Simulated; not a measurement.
```
CELL_PARAMETERS angstrom
      0.00873    -8.01994     0.01581
     -8.06532     0.00870    -0.01413
     -0.01415     0.01580    -8.02176
ATOMIC_POSITIONS crystal
  Si 0.37567 0.86170 0.37568
  Si 0.87219 0.38661 0.37711
  Si 0.37226 0.38341 0.87422
  Ge 0.87878 0.86270 0.87222
  Si 0.13055 0.86135 0.12426
  Si 0.62269 0.38683 0.12795
  Si 0.12587 0.38346 0.62772
  Si 0.62225 0.86121 0.62246
  Si 0.12768 0.61871 0.37309
  Ge 0.62003 0.13375 0.37998
  Si 0.12910 0.13571 0.87317
  Si 0.62513 0.61741 0.87151
  Si 0.37279 0.61897 0.12738
  Sn 0.88011 0.13208 0.12178
  Ge 0.37596 0.13334 0.62420
  Si 0.87178 0.61779 0.62552
  Si 0.99987 0.50320 0.00040
  Sn 0.49383 0.99709 0.99834
  Sn 0.00337 0.99716 0.50273
  Si 0.49779 0.50402 0.50087
  Si 0.75131 0.25554 0.74684
  Si 0.25264 0.74412 0.74899
  Si 0.74941 0.74048 0.25226
  Si 0.25302 0.25375 0.24856
  N  0.61624 0.38364 0.88241
  N  0.12977 0.88321 0.88203
  N  0.61556 0.87242 0.38253
  N  0.11761 0.38388 0.38258
  N  0.13373 0.62664 0.13030
  N  0.62395 0.15709 0.13989
  N  0.13744 0.15333 0.64493
  N  0.63026 0.62555 0.63186
  N  0.88953 0.12125 0.86059
  N  0.38321 0.61633 0.88408
  N  0.88454 0.61720 0.38638
  N  0.37296 0.11273 0.37796
  N  0.86406 0.39443 0.13678
  N  0.35893 0.84613 0.14470
  N  0.85356 0.84507 0.63293
  N  0.36600 0.38298 0.63320
  N  0.88271 0.38744 0.61658
  N  0.38297 0.87263 0.61510
  N  0.88787 0.86416 0.12442
  N  0.38231 0.38761 0.11750
  N  0.86685 0.61863 0.86425
  N  0.35594 0.15482 0.86261
  N  0.85976 0.15815 0.37679
  N  0.36673 0.62613 0.36843
  N  0.62218 0.11319 0.62722
  N  0.11591 0.61791 0.61704
  N  0.61377 0.61877 0.11567
  N  0.14142 0.11280 0.11316
  N  0.13074 0.37511 0.87066
  N  0.63508 0.84746 0.85428
  N  0.14424 0.84898 0.35666
  N  0.63008 0.38391 0.36919
```

Levels used, each named beside its values: PBE (plane waves to 420 eV, PAW); PBE with spin-orbit coupling (plane waves to 420 eV, PAW). Geometries and values that name no level are of the first. Values not marked SOC have no spin–orbit coupling. Its k-point mesh 3×3×3, Fermi–Dirac width 0.01 eV.

Task: Give the composition and order of this alloy cell, and its volume, bond lengths and gap.

Result: A 56-atom cell of (Si,Ge,Sn)3N4 started in the spinel nitride structure, site fractions Si 0.750, Ge 0.125, Sn 0.125, short-range order -0.03 in the first shell of the mixed sites (0 is random, a negative value favours unlike neighbours), space group P1 at the end.
| Quantity | Result |
|---|---|
| volume per atom | 9.27 Å³ |
| N–Si bonds | 1.891 Å on average, from 1.775 to 2.038 (96) |
| Ge–N bonds | 1.996 Å on average, from 1.928 to 2.108 (18) |
| N–Sn bonds | 2.051 Å on average, from 2.003 to 2.162 (14) |
| PBE gap over the mesh and listed points off it | 2.59 eV |
| PBE+SOC gap over the mesh and listed points off it | 2.59 eV |
